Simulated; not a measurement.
Cubic perovskite BaZrO₃ was calculated with Hartree–Fock (plane waves, PAW).

Run with plane-wave cutoff 460 eV, 6×6×6 k mesh, Fermi–Dirac smearing 0.01 eV, scalar-relativistic PAW data made under PBE.

The volume scan:

```json
[
 {"V (Å³/atom)": "14.420", "E − E_lowest (meV/atom)": "19.53", "P (GPa)": "9.16"},
 {"V (Å³/atom)": "14.805", "E − E_lowest (meV/atom)": "3.92", "P (GPa)": "3.94"},
 {"V (Å³/atom)": "15.179", "E − E_lowest (meV/atom)": "0.00", "P (GPa)": "-0.49"},
 {"V (Å³/atom)": "15.558", "E − E_lowest (meV/atom)": "5.94", "P (GPa)": "-4.45"},
 {"V (Å³/atom)": "15.938", "E − E_lowest (meV/atom)": "20.68", "P (GPa)": "-7.92"}
]
```

Estimate the bulk modulus and its pressure derivative from these points.

V0 = 15.135 Å³/atom, B0 = 171 GPa, B′ = 4.2 (fit to the energies at full precision).

Measured, for comparison: bulk modulus 189 GPa (temperature not stated, not corrected to a static lattice; as tabulated in Sepliarsky et al. (2023), arXiv:2212.03924); equilibrium volume per atom 14.72 Å³/atom (temperature not stated, not corrected to a static lattice; as tabulated in Evaestov et al. (2010), arXiv:1010.1170). Computed less measured: bulk modulus -10 %. The computed equilibrium volume is slightly larger than the measured one.

Note: the relaxation could not lower the start's symmetry, so the cell can be a saddle point above a distorted one.

Spin–orbit coupling is not included.

Computed values are for the static lattice.

Cost on a shared machine: around 40 core-minutes (rough).

The program is a code for electronic structure.
